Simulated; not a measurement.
**Band gap of rock-salt CsH at several levels of theory**

No measured gap is given here.

```csv
level (code),value (eV),cell (Å³/atom)
LDA,1.75,28.33
PBEsol,2.06,30.56
r²SCAN,2.68,32.50
r²SCAN+rVV10,2.54,31.03
G0W0@PBEsol+SOC,4.23,32.40
```

Computed values are for a static lattice. Levels without +SOC have no spin–orbit coupling; where heavier elements are present it shifts gaps, mostly down, and can invert bands.  G0W0@PBEsol+SOC: spin–orbit coupling enters as the shift of the gap found with a semilocal functional. G0W0@PBEsol+SOC: a quasiparticle level at a band edge is in doubt. Values are at the level's own relaxed cell; G0W0@PBEsol+SOC at the measured cell. Cutoffs differ between the levels. The program's density-functional and Hartree–Fock values are scalar-relativistic unless marked +SOC, with PAW data made under PBE.

The program is a code for electronic structure.
